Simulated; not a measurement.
## Step by step: formation energy of SnSiGeC (R3m) from the elements

We look at the formation energy of SnSiGeC (R3m) from the elements. Reaction: C (graphite) + Si (diamond) + Ge (diamond) + Sn (white tin) → SnSiGeC (R3m). Negative: the products are lower in energy. The value is per atom of the solid.

SnSiGeC (R3m), 4 atoms in the cell; this is a structure built by hand that this text hasn't matched to a measured one. Conventional cell: a = b = 3.7332 Å, c = 18.3965 Å, α = β = 90.00°, γ = 120.00°.

Setting: static, neutral cells (PAW) whose structures rest at the PBE+D3(BJ) level. The program runs with its PAW set soft_1. Other levels take these structures. The lattices are those relaxed with PBE+D3(BJ), so at other levels the solids can be strained, which adds to the spread. Space groups of crystals are read within 0.01 Å. The runs are scalar-relativistic, without spin-orbit coupling.

Total energies of the cells in eV, at zero smearing width. They compare only within one column; the weights balance every element.

```
cell            atoms  weight    PBE+D3(BJ)           LDA
--------------  -----  ------  ------------  ------------
SnSiGeC (R3m)       4      +4  -11205.60518  -10945.42344
C (graphite)        4      −1   -1004.33948    -971.92984
Si (diamond)        2      −2   -1272.24642   -1217.29868
Ge (diamond)        2      −2   -8590.54922   -8431.43442
Sn (white tin)      2      −2  -12049.25877  -11759.17365
```

PBE+D3(BJ): 4 × (-11205.60518) − (-1004.33948) − 2 × (-1272.24642) − 2 × (-8590.54922) − 2 × (-12049.25877) = 6.028 eV; dividing by 16 atoms gives 0.38 eV/atom.

LDA: 4 × (-10945.42344) − (-971.92984) − 2 × (-1217.29868) − 2 × (-8431.43442) − 2 × (-11759.17365) = 6.050 eV; dividing by 16 atoms gives 0.38 eV/atom.

What follows from the PBE+D3(BJ) value: A formula unit of SnSiGeC has 4 atoms, so it forms with 0.3767 × 4 = 1.507 eV, or 145.4 kJ/mol at 96.485 kJ/mol per eV.
